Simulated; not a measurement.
The parent structure is Tl in the hcp (Mg type) structure (space group P6_3/mmc, No. 194; a = 3.520 Å, c = 5.602 Å).

Structures relaxed with r2SCAN, scalar-relativistic without spin-orbit coupling.

Base:

Simulated powder pattern, Cu Kα1, λ = 1.54056 Å (kinematic, ideal powder, no thermal factors, no anomalous dispersion; the 10 strongest lines at most, above 2 %, up to 2θ = 90°):

```
2θ (°)  I/Imax (%)    hkl
------  ----------  -----
29.28           23  (100)
31.92           25  (002)
33.44          100  (101)
43.86           16  (102)
51.92           20  (110)
57.86           22  (103)
62.25           23  (112)
63.18           17  (201)
86.10           15  (211)
89.32          9.3  (114)
```

The change: every Tl is replaced by Pb, then cell and atoms are relaxed.

After the change:

Simulated powder pattern, Cu Kα1, λ = 1.54056 Å (kinematic, ideal powder, no thermal factors, no anomalous dispersion; the 10 strongest lines at most, above 2 %, up to 2θ = 90°):

```tsv
2θ (°)	I/Imax (%)	hkl
29.33	23	(100)
30.81	27	(002)
33.22	100	(101)
43.05	17	(102)
52.01	19	(110)
56.33	23	(103)
61.68	24	(112)
63.12	17	(201)
86.13	15	(211)
87.07	9.7	(114)
```

The indices refer to each structure's own conventional cell; one index is shown for lines that coincide.

Whether these cells are dynamically stable was not tested. This is not the structure that Pb has at room temperature and ambient pressure.
